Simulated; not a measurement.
Mo: element substitutions

Base system: Mo in the bcc (W type) structure (space group Im-3m, No. 229).

```xyz
1
Lattice="-1.5753 1.5753 1.5753 1.5753 -1.5753 1.5753 1.5753 1.5753 -1.5753" Properties=species:S:1:pos:R:3 pbc="T T T"
Mo     0.0000     0.0000     0.0000
```

Each row replaces one element on all its sites; cell and atoms are relaxed.

Calculations: r2SCAN (PAW; 500 eV plane waves; spin-orbit coupling left out).

Base values:

- Volume per atom = 15.64 Å³

The aim is a volume per atom between 29.60 Å³ and 32.65 Å³. Which of these changes reaches it?
A. Mo → Zr
B. Mo → C
C. Mo → Pb

C, Mo → Pb. It gives 31.10 Å³; Mo → Zr gives 22.95 Å³; Mo → C gives 6.79 Å³. Changes not listed may reach it too

Stability against distortions was not tested. As relaxed here, C is a hypothetical phase, not in the database extracts checked. For Pb in this form, whether it has been made was not checked. All final runs are without spin polarisation. This is not the structure that Zr has at room temperature and ambient pressure. This is not the structure that Pb has at room temperature and ambient pressure.
